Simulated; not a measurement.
Zinc-blende BeS, treated with Hartree–Fock (plane waves, PAW).

Run with plane-wave cutoff 520 eV, 10×10×10 k mesh, scalar-relativistic PAW data made under PBE.

Computed at the level's own relaxed cell.

Elastic tensor (GPa, Voigt notation, ions relaxed):

```
  173.1    58.2    58.2     0.0     0.0     0.0
   58.2   173.1    58.2     0.0     0.0     0.0
   58.2    58.2   173.1     0.0     0.0     0.0
    0.0     0.0     0.0    91.3     0.0     0.0
    0.0     0.0     0.0     0.0    91.3     0.0
    0.0     0.0     0.0     0.0     0.0    91.3
```

### Question
Work out the Voigt, Reuss and Hill averages of the bulk and shear moduli, Young's modulus and Poisson's ratio from the printed constants.

### Answer
K_V = [C11 + C22 + C33 + 2(C12 + C13 + C23)]/9 = [519.3 + 2 × 174.6]/9 = 96.5 GPa. G_V = [519.3 − 174.6 + 3 × 273.9]/15 = 77.8 GPa. From the compliances S = C⁻¹, K_R = 96.5 and G_R = 73.9 GPa. Hill means: K = 96.5, G = 75.8 GPa. E = 9KG/(3K + G) = 180 GPa, ν = (3K − 2G)/(6K + 2G) = 0.19, K/G = 1.27.
